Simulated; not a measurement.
## BeS, response to strain

Take BeS in the zinc blende structure (space group F-43m, No. 216; a = 4.876 Å) as the base. Axes: x, y, z lie along the cube axes.

Strains are applied to the cell and any free atomic positions relax; under biaxial strain the out-of-plane vector relaxes too.

Computed with PBE (plane waves to 420 eV, PAW, no spin-orbit coupling).

Notes on the quantities. pressure: mean of the normal stresses, compression positive; energy relative to the base: free energy F.

```csv
variant,band gap,out-of-plane strain,pressure,energy relative to the base
base,3.15 eV,–,0.00 GPa,0 meV/atom
"biaxial strain −2.50 %, plane normal [111], relaxed out of plane",2.93 eV,+0.97 %,4.16 GPa,+14 meV/atom
"biaxial strain −2.08 %, plane normal [111], relaxed out of plane",2.97 eV,+0.80 %,3.41 GPa,+9.3 meV/atom
"biaxial strain −1.67 %, plane normal [111], relaxed out of plane",3.01 eV,+0.64 %,2.69 GPa,+5.9 meV/atom
"biaxial strain −1.25 %, plane normal [111], relaxed out of plane",3.05 eV,+0.47 %,1.98 GPa,+3.3 meV/atom
"biaxial strain −0.42 %, plane normal [111], relaxed out of plane",3.12 eV,+0.16 %,0.64 GPa,+0.4 meV/atom
"biaxial strain +0.83 %, plane normal [111], relaxed out of plane",3.12 eV,-0.31 %,-1.21 GPa,+1.4 meV/atom
"biaxial strain +1.25 %, plane normal [111], relaxed out of plane",3.11 eV,-0.46 %,-1.80 GPa,+3.1 meV/atom
"biaxial strain +1.67 %, plane normal [111], relaxed out of plane",3.10 eV,-0.61 %,-2.36 GPa,+5.5 meV/atom
"biaxial strain +2.08 %, plane normal [111], relaxed out of plane",3.09 eV,-0.76 %,-2.89 GPa,+8.5 meV/atom
```

No phonon test of stability was made.

The program is a first-principles code.
